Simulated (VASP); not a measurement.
**BP: energy against volume**

BP (zinc blende, F-43m, 11.635 Å³/atom and stress up to 0.01 GPa in the relaxed cell, cube axes along x, y and z) under an equal strain ε along all three axes. r2SCAN in VASP (plane waves, PAW), 600 eV, 12×12×12 Γ-centred mesh, Gaussian smearing 0.05 eV; ions are relaxed, or left where forces stay under 0.02 eV/Å, within the symmetry of each cell.

Here V stands for volume and E for E less E0.

| volume (Å³/atom) | E less E0 (meV/atom) | pressure (GPa) |
|---|---|---|
| 10.6191 | ? | ? |
| 10.9509 | 23.94 | 11.57 |
| 11.1194 | 13.35 | 8.42 |
| 11.2896 | 5.91 | 5.44 |
| 11.4615 | 1.51 | 2.64 |
| 11.6352 | 0.00 | 0.01 |
| 11.8106 | 1.28 | -2.47 |
| 11.9877 | 5.24 | -4.79 |
| 12.1666 | 11.77 | -6.98 |
| 12.3473 | 20.74 | -9.03 |

Problem. Using the third-order Birch-Murnaghan form, a cubic in V^(-2/3), estimate the missing E at V = 10.6191 from the other rows, showing the fit.

Solution. With u = V^(-2/3) - 0.195, the rows have u = 0.007784, 0.005730, 0.003708, 0.001716, -0.000247, -0.002180, -0.004084, -0.005960, -0.007809. Least squares gives E = 0.035 + 227.57·u + 367028·u² - 219461·u³. Residuals (row less fit): -0.001, 0.002, -0.004, 0.005, -0.001, -0.005, -0.002, 0.007, -0.004; standard error 0.005 (degrees of freedom: 5). Its minimum lies at u = -0.000310, so V0 = (0.194690)^(-3/2) = 11.64. There d²E/du² = 734500 and d³E/du³ = -1317000, so B0 = (4/9) × 11.64^(-7/3) × 734500 × 0.160218 = 170 GPa (the last factor turns the table's units into GPa), and B0' = 4 + (2/3) × 0.194690 × (-1317000)/734500 = 3.8. The departure of B0' from 4 rests on the cubic coefficient. At the withheld row, u = 0.011986, so E = 0.035 + 227.57 × 0.011986 + 367028 × 0.011986² - 219461 × 0.011986³ = 55.114 meV/atom. The calculation gives 55.05 meV/atom, 0.064 meV/atom below the prediction (0.1 % of the range of E in the table). The row lies outside the fitted rows, so this is an extrapolation. The scatter of the fitted rows lies at the last printed digit.

Other structures, which can take over under pressure, weren't tried. The same form fitted to the pressure column gives B0' = 3.8; series where the two differ by over 0.4 aren't shown. Rows are the converged runs of the series near zero and its far end, less any whose ions stayed unrelaxed beside relaxed ones; series whose fitted rows scatter by over a few per cent of the range, as at a crossing or softening among them, aren't shown in this form.
